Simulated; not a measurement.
## GaN: x(B) = 0.5, 12 atoms, Cm (arrangement B)

Start from GaN in the wurtzite structure (space group P6_3mc, No. 186; a = 3.183 Å, c = 5.184 Å).

The other end (x = 1) is BN in the wurtzite structure (space group P6_3mc, No. 186): 5.90 Å³/atom, gap 5.75 eV.

It is then changed as follows: B replaces 50.0 % of the Ga, ordered in a cell of 12 atoms (starting symmetry Cm) and fully relaxed.

The values are results of r2SCAN/PAW, no spin-orbit coupling, not measurements. Γ-centred 12×12×5 mesh, Fermi–Dirac width 0.05 eV, for the changed cell.

The volume per atom shrinks by 2.965 Å³ (11.37 Å³ → 8.41 Å³) and the density drops by 0.75 g/cm³, from 6.11 g/cm³ to 5.36 g/cm³. The band gap goes up by 1.53 eV (2.35 eV → 3.88 eV) and the gap character (in this cell's own zone, which can be folded) stays direct at Γ. The valence-band top at Γ (three highest levels, from the VBM) changes from 0.00, 0.00, -0.04 eV to 0.00, -0.46, -0.73 eV and the mixing energy amounts to +0.306 eV/atom. The deviation of the volume from the linear (Vegard-type) interpolation amounts to -2.6 % and the bowing parameter b of this ordering, from Eg = [1−x] Eg[0] + x Eg[1] − b x [1−x], comes out as 0.7 eV. The mean first-shell distances amounts to Ga–N 1.900 Å (end compound 1.946 Å), B–N 1.643 Å (end compound 1.561 Å).

Final structure:

```
CELL_PARAMETERS angstrom
      5.40764    -1.42271     0.00000
      5.40764     1.42271     0.00000
     -1.74623     0.00000     6.55590
ATOMIC_POSITIONS crystal
  B  0.56085 0.56085 0.10031
  B  0.21325 0.21325 0.43922
  Ga 0.89237 0.89237 0.77557
  Ga 0.94914 0.94914 0.38682
  B  0.61398 0.61398 0.71977
  Ga 0.26990 0.26990 0.05990
  N  0.32947 0.32947 0.34593
  N  0.03646 0.03646 0.66370
  N  0.65916 0.65916 0.96016
  N  0.08457 0.08457 0.24859
  N  0.71874 0.71874 0.58381
  N  0.42170 0.42170 0.96662
```

Each cell is one ordered arrangement of few atoms, which overstates ordering effects compared with a random alloy. Whether these cells are dynamically stable was not tested. k-point labels follow each cell's own Brillouin zone.
